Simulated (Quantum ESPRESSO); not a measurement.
# Input and output of a self-consistent single point for ZnCd3S4 (P-43m, 8 atoms in the cell) (Quantum ESPRESSO)

Method of the run: LDA (PZ), GBRV 1.5 ultrasoft (LDA) pseudopotentials (plane waves; Quantum ESPRESSO).

Input as run:

```fortran
&CONTROL
 calculation = 'scf',
 prefix = 'zncd3s4',
 outdir = './work',
 pseudo_dir = './',
 tprnfor = .true.,
 tstress = .true.,
/
&SYSTEM
 ibrav = 0,
 nat = 8,
 ntyp = 3,
 ecutwfc = 50,
 ecutrho = 250,
 occupations = 'fixed',
 nbnd = 44,
/
&ELECTRONS
 conv_thr = 1.0d-10,
/
ATOMIC_SPECIES
Zn    65.3800  zn_lda_v1.uspp.F.UPF
Cd   112.4140  cd_lda_v1.uspp.F.UPF
S     32.0600  s_lda_v1.4.uspp.F.UPF
ATOMIC_POSITIONS {angstrom}
Zn    0.0000000000    0.0000000000    0.0000000000
Cd    0.0000000000    2.8797750000    2.8797750000
Cd    2.8797750000    0.0000000000    2.8797750000
Cd    2.8797750000    2.8797750000    0.0000000000
S     4.3980499755    4.3980499755    1.3615000245
S     4.3980499755    1.3615000245    4.3980499755
S     1.3615000245    1.3615000245    1.3615000245
S     1.3615000245    4.3980499755    4.3980499755
K_POINTS {automatic}
3 3 3  0 0 0
CELL_PARAMETERS {bohr}
  10.8839721011     0.0000000000     0.0000000000
   0.0000000000    10.8839721011     0.0000000000
   0.0000000000     0.0000000000    10.8839721011
```

Output (repeated stretches shortened):

```
     Message from routine setup:
     using ibrav=0 with symmetry is DISCOURAGED, use correct ibrav instead
     G-vector sticks info
     --------------------
     sticks:   dense  smooth     PW     G-vecs:    dense   smooth      PW
     Sum        2361    1885    517                86407    61565    8829

     bravais-lattice index     =            0
     lattice parameter (alat)  =      10.8840  a.u.
     unit-cell volume          =    1289.3246 (a.u.)^3
     number of atoms/cell      =            8
     number of atomic types    =            3
     number of electrons       =        80.00
     number of Kohn-Sham states=           44
     kinetic-energy cutoff     =      50.0000  Ry
     charge density cutoff     =     250.0000  Ry
     scf convergence threshold =      1.0E-10
     mixing beta               =       0.7000
     number of iterations used =            8  plain     mixing
     Exchange-correlation=  SLA  PZ   NOGX NOGC
                           (   1   1   0   0   0   0   0)

     crystal axes: (cart. coord. in units of alat)
               a(1) = (   1.000000   0.000000   0.000000 )
               a(2) = (   0.000000   1.000000   0.000000 )
               a(3) = (   0.000000   0.000000   1.000000 )

     reciprocal axes: (cart. coord. in units 2 pi/alat)
               b(1) = (  1.000000  0.000000  0.000000 )
               b(2) = (  0.000000  1.000000  0.000000 )
               b(3) = (  0.000000  0.000000  1.000000 )

     ./zn_lda_v1.uspp.F.UPF
     Pseudo is Ultrasoft, Zval = 20.0
     Using radial grid of  943 points,  6 beta functions with:
     Q(r) pseudized with  8 coefficients,  rinner =    1.100   1.100   1.100
                                                       1.100   1.100

     ./cd_lda_v1.uspp.F.UPF
     Pseudo is Ultrasoft + core correction, Zval = 12.0
     Using radial grid of  889 points,  6 beta functions with:
     Q(r) pseudized with  6 coefficients,  rinner =    1.000   1.000   1.000
                                                       1.000   1.000

     ./s_lda_v1.4.uspp.F.UPF
     Pseudo is Ultrasoft + core correction, Zval =  6.0
     Using radial grid of  907 points,  6 beta functions with:
     Q(r) pseudized with  8 coefficients,  rinner =    1.300   1.300   1.300
                                                       1.300   1.300

     atomic species   valence    mass     pseudopotential
     Zn               20.00    65.38000     Zn( 1.00)
     Cd               12.00   112.41400     Cd( 1.00)
     S                 6.00    32.06000     S ( 1.00)

     24 Sym. Ops. (no inversion) found

   Cartesian axes

     site n.     atom                  positions (alat units)
         1        Zn     tau(   1) = (   0.0000000   0.0000000   0.0000000  )
         2        Cd     tau(   2) = (   0.0000000   0.5000000   0.5000000  )
         3        Cd     tau(   3) = (   0.5000000   0.0000000   0.5000000  )
         4        Cd     tau(   4) = (   0.5000000   0.5000000   0.0000000  )
         5        S      tau(   5) = (   0.7636100   0.7636100   0.2363900  )
         6        S      tau(   6) = (   0.7636100   0.2363900   0.7636100  )
         7        S      tau(   7) = (   0.2363900   0.2363900   0.2363900  )
         8        S      tau(   8) = (   0.2363900   0.7636100   0.7636100  )

     number of k points=     4
                       cart. coord. in units 2pi/alat
        k(    1) = (   0.0000000   0.0000000   0.0000000), wk =   0.0740741
        k(    2) = (   0.0000000   0.0000000   0.3333333), wk =   0.4444444
        k(    3) = (   0.0000000   0.3333333   0.3333333), wk =   0.8888889
        k(    4) = (   0.3333333   0.3333333   0.3333333), wk =   0.5925926

     Dense  grid:    86407 G-vectors     FFT dimensions: (  60,  60,  60)

     Smooth grid:    61565 G-vectors     FFT dimensions: (  50,  50,  50)

     Initial potential from superposition of free atoms

     starting charge      78.4997, renormalised to      80.0000

     negative rho (up, down):  6.098E-02 0.000E+00

     Self-consistent Calculation

     iteration #  1     ecut=    50.00 Ry     beta= 0.70
     Davidson diagonalization with overlap
     ethr =  1.00E-02,  avg # of iterations =  2.2

     negative rho (up, down):  6.108E-02 0.000E+00

     total energy              =    -885.08678282 Ry
     estimated scf accuracy    <      19.71957562 Ry

     iteration #  2     ecut=    50.00 Ry     beta= 0.70
     Davidson diagonalization with overlap
     ethr =  1.00E-02,  avg # of iterations =  3.0

     negative rho (up, down):  5.990E-02 0.000E+00

     total energy              =    -894.59507736 Ry
     estimated scf accuracy    <      69.87630823 Ry

     iteration #  3     ecut=    50.00 Ry     beta= 0.70
     Davidson diagonalization with overlap
     ethr =  1.00E-02,  avg # of iterations =  4.0

     negative rho (up, down):  6.115E-02 0.000E+00

     total energy              =    -902.22328994 Ry
     estimated scf accuracy    <       5.58626074 Ry

   [... 11 blocks of this kind left out ...]

     iteration # 15     ecut=    50.00 Ry     beta= 0.70
     Davidson diagonalization with overlap
     ethr =  4.06E-11,  avg # of iterations =  3.0

     negative rho (up, down):  6.224E-02 0.000E+00

     total energy              =    -901.53137762 Ry
     estimated scf accuracy    <          5.3E-09 Ry

     iteration # 16     ecut=    50.00 Ry     beta= 0.70
     Davidson diagonalization with overlap
     ethr =  6.63E-12,  avg # of iterations =  5.5

     negative rho (up, down):  6.224E-02 0.000E+00

     End of self-consistent calculation

          k = 0.0000 0.0000 0.0000 (  7809 PWs)   bands (ev):

  -118.6622 -73.2957 -73.2957 -73.2957  -7.0730  -6.3256  -6.3256  -6.3256
    -2.2250  -2.2250  -2.2250  -2.1163  -2.0356  -2.0356  -1.9359  -1.9359
    -1.9359  -1.8218  -1.8218  -1.7398  -1.6715  -1.6715  -1.6715  -0.5817
    -0.5817  -0.5639  -0.5639  -0.5639   0.7688   1.4576   1.4576   3.3634
     3.3634   3.3634   3.5213   3.5213   3.5213   5.3761   5.3761   5.3761
     6.3498   8.7302   8.7302   8.7303

          k = 0.0000 0.0000 0.3333 (  7712 PWs)   bands (ev):

  -118.6622 -73.2957 -73.2957 -73.2956  -6.9063  -6.5023  -6.3268  -6.3268
    -2.2239  -2.1814  -2.1814  -2.0971  -2.0322  -2.0322  -2.0180  -2.0095
    -1.8956  -1.8719  -1.8239  -1.7859  -1.7788  -1.6189  -1.6189  -0.7176
    -0.5720  -0.5660  -0.5150  -0.5150   0.9662   1.5398   2.1634   3.0723
     3.0723   3.1482   3.1559   3.8405   3.8865   3.8865   4.8573   4.8573
     8.0601   9.0085   9.5417   9.9242

   [... 2 blocks of this kind left out ...]

     highest occupied, lowest unoccupied level (ev):     5.3761    6.3498

!    total energy              =    -901.53137762 Ry
     estimated scf accuracy    <          7.8E-11 Ry

     The total energy is the sum of the following terms:
     one-electron contribution =    -617.46512253 Ry
     hartree contribution      =     354.16689531 Ry
     xc contribution           =    -192.05901392 Ry
     ewald contribution        =    -446.17413648 Ry

     convergence has been achieved in  16 iterations

     negative rho (up, down):  6.224E-02 0.000E+00

     Forces acting on atoms (cartesian axes, Ry/au):

     atom    1 type  1   force =     0.00000000    0.00000000    0.00000000
     atom    2 type  2   force =     0.00000000    0.00000000    0.00000000
     atom    3 type  2   force =     0.00000000    0.00000000    0.00000000
     atom    4 type  2   force =     0.00000000    0.00000000    0.00000000
     atom    5 type  3   force =    -0.00102944   -0.00102944    0.00102944
     atom    6 type  3   force =    -0.00102944    0.00102944   -0.00102944
     atom    7 type  3   force =     0.00102944    0.00102944    0.00102944
     atom    8 type  3   force =     0.00102944   -0.00102944   -0.00102944

     Total force =     0.003566     Total SCF correction =     0.000007

     negative rho (up, down):  6.224E-02 0.000E+00
          total   stress  (Ry/bohr**3)                   (kbar)     P=      -40.62
  -0.00027612   0.00000000   0.00000000          -40.62        0.00        0.00
   0.00000000  -0.00027612   0.00000000            0.00      -40.62        0.00
   0.00000000   0.00000000  -0.00027612            0.00        0.00      -40.62

   JOB DONE.
```

The run converged in 16 iterations.

The starting cell comes from a database of computed structures (which also holds hypothetical and non-ambient phases and stackings), without a prior relaxation at this level. With a pressure of about -4 GPa the cell is away from its equilibrium volume at this level.

Cost on one core of a shared machine: roughly 60 s.
